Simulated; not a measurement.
## A computed series for TiN: response to strain

The reference is TiN in the rock salt structure (space group Fm-3m, No. 225; relaxed with 0.1 eV smearing).

```xyz
2
Lattice="0.0000 2.1238 2.1238 2.1238 0.0000 2.1238 2.1238 2.1238 0.0000" Properties=species:S:1:pos:R:3 pbc="T T T"
N      0.0000     0.0000     0.0000
Ti     2.1238     2.1238     2.1238
```

Strains are applied to the cell and any free atomic positions relax.

Method: PBE (plane waves to 420 eV, PAW, without spin-orbit coupling).

Notes on the quantities. energy relative to the base: free energy F.

```json
[
 {"isotropic strain (%)": "-5.73", "energy relative to the base (meV/atom)": "295.6"},
 {"isotropic strain (%)": "-3.83", "energy relative to the base (meV/atom)": "123.8"},
 {"isotropic strain (%)": "-0.89", "energy relative to the base (meV/atom)": "?"},
 {"isotropic strain (%)": "0", "energy relative to the base (meV/atom)": "0.0"},
 {"isotropic strain (%)": "1.28", "energy relative to the base (meV/atom)": "11.7"}
]
```

### Question
Fit ΔE = Aε² + Bε³ (ε in %) to the rows shown and predict the withheld row.

### Answer
Least squares on the printed values gives A = 7.33 and B = -0.29 meV/atom (largest residual 0.3 meV/atom); this predicts 6.0 meV/atom, and the run gives 6.1 meV/atom, in agreement.

Stability against distortions was not tested. All final runs are without spin polarisation. An odd electron count without spin: TiN.

The program is a first-principles code.
